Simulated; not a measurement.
Step 2 of the relaxation of Bi on the P site in zinc-blende InP, charge 0: positions (Å) and forces (eV/Å). Level of theory: PBE, PAW (plane waves to 420 eV). 2×2×2 shifted k-points, no spin polarisation. The relaxation began from host sites, with small random moves. Other starts of this defect can end lower.

```
64
Lattice="11.9200 0.0000 0.0000 0.0000 0.0000 -11.9200 0.0000 11.9200 0.0000" Properties=species:S:1:pos:R:3:forces:R:3 pbc="T T T"
In     0.0026    -0.0035     0.0012   -0.0068   -0.0080   -0.0113
In    -0.0578     2.8922    -3.0841   -0.4596   -0.3380   -0.1823
In     3.0541     2.8777     0.0781    0.3895   -0.2750    0.3794
In     2.9878    -0.0072    -2.9809   -0.0128   -0.0130    0.0369
Bi     1.4786     4.4991    -1.4729    0.0009   -0.1343   -0.0304
P      1.5006     1.4714    -4.4822    0.0556   -0.1790   -0.1749
P      4.4831     1.4759    -1.4891    0.1490   -0.1345   -0.0753
P      4.4877     4.4647    -4.4884    0.1370   -0.0745   -0.1515
In    -0.1255     6.0667     0.0862   -0.2587    0.3679    0.4708
In    -0.0026     8.9448    -2.9797    0.0586   -0.0047    0.0074
In     2.9820     8.9353    -0.0029    0.0067    0.0350   -0.0114
In     3.0727     6.0270    -3.0818    0.3744    0.4650   -0.3209
P      1.4956    10.4298    -1.4901   -0.0308   -0.0070    0.0011
P      1.4901     7.4557    -4.4778   -0.0262    0.1802   -0.1496
P      4.4802     7.4534    -1.4942    0.1197    0.1373    0.0191
P      4.4672    10.4242    -4.4717    0.0518   -0.0098   -0.0017
In    -0.0039     0.0004    -5.9610    0.0716   -0.1070   -0.0565
In     0.0011     2.9789    -8.9327    0.0031    0.0394    0.0106
In     2.9779     2.9754    -5.9597    0.0227    0.0309   -0.0401
In     2.9796    -0.0019    -8.9325   -0.0193   -0.0728    0.0476
P      1.4939     4.4690    -7.4464   -0.0126    0.0023   -0.0256
P      1.4875     1.4785   -10.4110   -0.0576   -0.1756    0.1192
P      4.4730     1.4934    -7.4482   -0.0227   -0.0258   -0.0235
P      4.4799     4.4635   -10.4282    0.1270    0.0189    0.1213
In     0.0037     5.9577    -5.9597   -0.0104    0.0013   -0.0110
In    -0.0034     8.9392    -8.9398    0.1070    0.0792    0.0666
In     2.9784     8.9424    -5.9668   -0.0803    0.0194   -0.0194
In     2.9842     5.9527    -8.9455   -0.0450   -0.0129   -0.0003
P      1.4909    10.4301    -7.4471   -0.0511    0.0050   -0.0283
P      1.4904     7.4598   -10.4250   -0.0078    0.1039    0.1599
P      4.4646     7.4468    -7.4527    0.0093    0.0165   -0.0068
P      4.4736    10.4286   -10.4294   -0.0459    0.0034   -0.0021
In     5.9664    -0.0065     0.0009    0.0538   -0.0441   -0.0451
In     5.9634     2.9840    -2.9785    0.0256   -0.0114    0.0292
In     8.9382     2.9814     0.0031    0.0039    0.0070   -0.0601
In     8.9452     0.0020    -2.9792   -0.0766   -0.0356    0.0269
P      7.4530     4.4747    -1.4895   -0.0223   -0.0237    0.0178
P      7.4473     1.4929    -4.4722    0.0306   -0.0263    0.0133
P     10.4247     1.4826    -1.4885   -0.0730   -0.0856   -0.0155
P     10.4253     4.4685    -4.4759   -0.1579    0.0279   -0.1931
In     5.9621     5.9652     0.0011    0.0139   -0.0399   -0.0127
In     5.9636     8.9387    -2.9756    0.0488    0.0710    0.0350
In     8.9317     8.9474    -0.0023   -0.0536    0.0725   -0.0454
In     8.9344     5.9566    -2.9861    0.0052   -0.0075    0.0149
P      7.4525    10.4345    -1.4944   -0.0156   -0.0099   -0.0080
P      7.4474     7.4484    -4.4738    0.0133    0.0269    0.0070
P     10.4083     7.4665    -1.4951   -0.1939    0.1957   -0.1115
P     10.4268    10.4247    -4.4732   -0.0019    0.0337   -0.0015
In     5.9542     0.0004    -5.9590    0.0283   -0.0044    0.0156
In     5.9612     2.9759    -8.9440    0.0792    0.0905    0.0727
In     8.9378     2.9840    -5.9656   -0.0687    0.0656   -0.0222
In     8.9442    -0.0020    -8.9387   -0.0292    0.0043   -0.0131
P      7.4459     4.4732    -7.4497    0.0145   -0.0074   -0.0405
P      7.4554     1.4883   -10.4317   -0.0181   -0.0166    0.0221
P     10.4275     1.4873    -7.4476    0.0082    0.0312   -0.0111
P     10.4174     4.4698   -10.4174   -0.1467   -0.0602    0.1826
In     5.9599     5.9661    -5.9656    0.0671   -0.0758   -0.0708
In     5.9558     8.9370    -8.9383    0.0301    0.0060   -0.0081
In     8.9359     8.9382    -5.9668   -0.0140    0.0199    0.0179
In     8.9393     5.9653    -8.9368   -0.0765   -0.0757    0.0799
P      7.4468    10.4339    -7.4528   -0.0076   -0.0221    0.0163
P      7.4537     7.4538   -10.4315   -0.0323   -0.0046    0.0274
P     10.4321     7.4528    -7.4465    0.0018   -0.0381   -0.0144
P     10.4267    10.4278   -10.4286    0.0273    0.0029   -0.0225
```

The cell's energy here lies 0.18 eV above the relaxed end, reached after 4 steps.
